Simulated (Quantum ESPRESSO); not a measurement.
**Quick settings and what they miss: the (100) slab of LiMg3 (cut from a parent of space group no. 221; 8 atoms in the cell)**

Self-consistent single point.

```yaml
crystal:
  lattice:
    - [4.35108, 0.00000, 0.00000]
    - [0.00000, 4.35108, 0.00000]
    - [0.00000, 0.00000, 22.61660]
  atoms:
    - { symbol: Li, position: [0.00000, 0.00000, 0.45124] }
    - { symbol: Li, position: [0.00000, 0.00000, 0.64628] }
    - { symbol: Mg, position: [0.50000, 0.00000, 0.35372] }
    - { symbol: Mg, position: [0.50000, 0.50000, 0.45124] }
    - { symbol: Mg, position: [0.00000, 0.50000, 0.35372] }
    - { symbol: Mg, position: [0.50000, 0.00000, 0.54876] }
    - { symbol: Mg, position: [0.50000, 0.50000, 0.64628] }
    - { symbol: Mg, position: [0.00000, 0.50000, 0.54876] }
```

Level of theory: PBEsol, SSSP 1.1.2 efficiency (PBE) pseudopotentials (plane waves; Quantum ESPRESSO 7.5).

Base settings: ecutwfc = 40 Ry; ecutrho = 320 Ry; occupations = smearing; smearing = gaussian; degauss = 0.0036749 Ry; input_dft = pbesol; potentials = {Li: li_pbe_v1.4.uspp.F.UPF, Mg: Mg.pbe-n-kjpaw_psl.0.3.0.UPF}; K_POINTS = automatic 5 5 1 0 0 0; tefield = true; dipfield = true; edir = 3; emaxpos = 0.97.

Tight run (finer mesh or higher cutoff; not a proven limit): ecutwfc: 40 Ry → 56 Ry; ecutrho: 320 Ry → 448 Ry; conv_thr: 1e-08 Ry → 7.3e-11 Ry; K_POINTS: automatic 5 5 1 0 0 0 → automatic 7 7 1 0 0 0. It gave Fermi level (on the code's own zero) -0.81 eV; largest force (vector length) 0.095 eV/Å.

Quick runs, as changes from the base:
- A: the base itself
- B: ecutwfc: 40 Ry → 24 Ry; ecutrho: 320 Ry → 192 Ry; K_POINTS: automatic 5 5 1 0 0 0 → automatic 1 1 1 0 0 0
- C: ecutwfc: 40 Ry → 32 Ry; ecutrho: 320 Ry → 256 Ry; K_POINTS: automatic 5 5 1 0 0 0 → automatic 6 6 1 0 0 0
- D: degauss: 0.0036749 Ry → 0.0099958 Ry; K_POINTS: automatic 5 5 1 0 0 0 → automatic 4 4 1 0 0 0
- E: ecutwfc: 40 Ry → 24 Ry; ecutrho: 320 Ry → 192 Ry; degauss: 0.0036749 Ry → 0.019992 Ry; K_POINTS: automatic 5 5 1 0 0 0 → automatic 3 3 1 0 0 0
- F: ecutwfc: 40 Ry → 32 Ry; ecutrho: 320 Ry → 256 Ry; smearing: gaussian → fermi-dirac; degauss: 0.0036749 Ry → 0.019992 Ry; K_POINTS: automatic 5 5 1 0 0 0 → automatic 2 2 1 0 0 0

Energies are extrapolated to zero smearing width, which holds to low order in the width alone (under cold and Methfessel-Paxton smearing the free energy itself is taken).

The count of work is k-points × plane waves × bands × iterations; it is no time. Core times come from one kind of shared machine and are given to one figure; runs under 30 s give none.

The starting cell comes from a database of computed structures (which also holds hypothetical and non-ambient phases and stackings), without a prior relaxation at this level. The slab is cut from that crystal, and its faces are unrelaxed. Its lattice was rescaled in the plane by a random factor within 2.5 % of one.

```tsv
run	energy less tight (meV/atom)	largest miss in a force vector (eV/Å)	count of work / tight	core time / tight (rough)
A	5.3	0.192	0.30	0.3
B	605.1	2.268	0.013	0.07
C	10.1	0.095	0.42	0.3
D	-25.3	0.180	0.21	0.3
E	-4.7	0.323	0.060	0.08
F	-99.1	0.280	0.065	0.1
```

Among the runs at the tight run's level, the energy misses run from 4.7 to 605.1 meV/atom.
